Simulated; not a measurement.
# LaCoO3: pressure series

The reference is LaCoO$_{3}$ in the cubic perovskite structure (space group Pm-3m, No. 221; ferromagnetic).

```cif
data_CoLaO3
_chemical_formula_sum 'La1 Co1 O3'
_space_group_name_H-M_alt 'P 1'
_space_group_IT_number 1
_cell_length_a 3.77833
_cell_length_b 3.77833
_cell_length_c 3.77833
_cell_angle_alpha 90.000
_cell_angle_beta 90.000
_cell_angle_gamma 90.000
loop_
_space_group_symop_operation_xyz
  'x, y, z'
loop_
_atom_site_label
_atom_site_type_symbol
_atom_site_fract_x
_atom_site_fract_y
_atom_site_fract_z
_atom_site_occupancy
La1 La 0.50000 0.50000 0.50000 1
Co1 Co 0.00000 0.00000 0.00000 1
O1 O 0.50000 0.00000 0.00000 1
O2 O 0.00000 0.50000 0.00000 1
O3 O 0.00000 0.00000 0.50000 1
```

Cell and atoms are relaxed at each pressure.

The values are results of PBEsol (plane waves to 420 eV, PAW, no spin-orbit coupling), not measurements.

Notes on the quantities. enthalpy: H = E + PV relative to the base's energy.

| case | enthalpy | density |
|---|---|---|
| base | – | 7.57 g/cm³ |
| pressure −2 GPa | -0.14 eV/atom | 7.49 g/cm³ |
| pressure −1 GPa | -0.07 eV/atom | 7.53 g/cm³ |
| pressure 0.3 GPa | +0.02 eV/atom | 7.58 g/cm³ |
| pressure 0.7 GPa | +0.05 eV/atom | 7.59 g/cm³ |
| pressure 1.5 GPa | +0.10 eV/atom | 7.62 g/cm³ |
| pressure 3 GPa | +0.20 eV/atom | 7.68 g/cm³ |
| pressure 5 GPa | +0.33 eV/atom | [?] |
| pressure 7.5 GPa | +0.50 eV/atom | [?] |
| pressure 10 GPa | +0.66 eV/atom | [?] |

Fill in the withheld entries from the trend.


- pressure 5 GPa, density: 7.74 g/cm³
- pressure 7.5 GPa, density: 7.83 g/cm³
- pressure 10 GPa, density: 7.91 g/cm³

Load acts through the strain it causes; cell and atoms are relaxed under it. Whether these cells are dynamically stable was not tested. Competing high-pressure phases were not computed. No Hubbard U is applied and the magnetic state is the run's own (LaCoO3 ferromagnetic); real LaCoO3 is nonmagnetic at low temperature, with low-spin Co, so the densities belong to a different spin state. Its real structure is rhombohedral, with tilted octahedra; the cubic cell here is an idealised one that holds the tilts at zero.

The program is a code for electronic structure.
